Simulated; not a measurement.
Start of a relaxation of (MgS)11/(ZnSe)4 zinc blende (111) superlattice on MgS (MgS held in this type, which need not be the stable form):

```
CELL_PARAMETERS angstrom
      4.02918     0.00000     0.00000
     -2.01459     3.48937     0.00000
      0.00000     0.00000    49.50415
ATOMIC_POSITIONS crystal
  Mg 0.00000 0.00000 0.00000
  S  0.00000 0.00000 0.04984
  Mg 0.33333 0.66667 0.06646
  S  0.33333 0.66667 0.11630
  Mg 0.66667 0.33333 0.13291
  S  0.66667 0.33333 0.18275
  Mg 0.00000 0.00000 0.19937
  S  0.00000 0.00000 0.24921
  Mg 0.33333 0.66667 0.26582
  S  0.33333 0.66667 0.31566
  Mg 0.66667 0.33333 0.33228
  S  0.66667 0.33333 0.38212
  Mg 0.00000 0.00000 0.39873
  S  0.00000 0.00000 0.44857
  Mg 0.33333 0.66667 0.46519
  S  0.33333 0.66667 0.51503
  Mg 0.66667 0.33333 0.53164
  S  0.66667 0.33333 0.58148
  Mg 0.00000 0.00000 0.59810
  S  0.00000 0.00000 0.64794
  Mg 0.33333 0.66667 0.66455
  S  0.33333 0.66667 0.71439
  Zn 0.66667 0.33333 0.73111
  Se 0.66667 0.33333 0.78154
  Zn 0.00000 0.00000 0.79835
  Se 0.00000 0.00000 0.84879
  Zn 0.33333 0.66667 0.86560
  Se 0.33333 0.66667 0.91604
  Zn 0.66667 0.33333 0.93285
  Se 0.66667 0.33333 0.98329
```

These are PBE (plane waves to 420 eV, PAW) values and carry that method's errors. No spin–orbit coupling. Its k-point mesh 9×9×1, Fermi–Dirac width 0.01 eV.

Held fixed: cell quantities a, b, angles; free forces relaxed under 0.02 eV/Å.

**Question.** What does it relax into, and how much energy is released?

**Answer.** The energy falls by 0.086 eV, and the end has space group P3m1, which the start had and the run cannot lower.

```
CELL_PARAMETERS angstrom
      4.02918     0.00000     0.00000
     -2.01459     3.48937     0.00000
      0.00000     0.00000    49.50011
ATOMIC_POSITIONS crystal
  Mg 0.00000 0.00000 0.00081
  S  0.00000 0.00000 0.05068
  Mg 0.33333 0.66667 0.06725
  S  0.33333 0.66667 0.11707
  Mg 0.66667 0.33333 0.13367
  S  0.66667 0.33333 0.18349
  Mg 0.00000 0.00000 0.20009
  S  0.00000 0.00000 0.24992
  Mg 0.33333 0.66667 0.26652
  S  0.33333 0.66667 0.31635
  Mg 0.66667 0.33333 0.33296
  S  0.66667 0.33333 0.38280
  Mg 0.00000 0.00000 0.39941
  S  0.00000 0.00000 0.44926
  Mg 0.33333 0.66667 0.46588
  S  0.33333 0.66667 0.51574
  Mg 0.66667 0.33333 0.53236
  S  0.66667 0.33333 0.58222
  Mg 0.00000 0.00000 0.59885
  S  0.00000 0.00000 0.64871
  Mg 0.33333 0.66667 0.66527
  S  0.33333 0.66667 0.71523
  Zn 0.66667 0.33333 0.72953
  Se 0.66667 0.33333 0.77964
  Zn 0.00000 0.00000 0.79656
  Se 0.00000 0.00000 0.84668
  Zn 0.33333 0.66667 0.86367
  Se 0.33333 0.66667 0.91378
  Zn 0.66667 0.33333 0.93074
  Se 0.66667 0.33333 0.98078
```
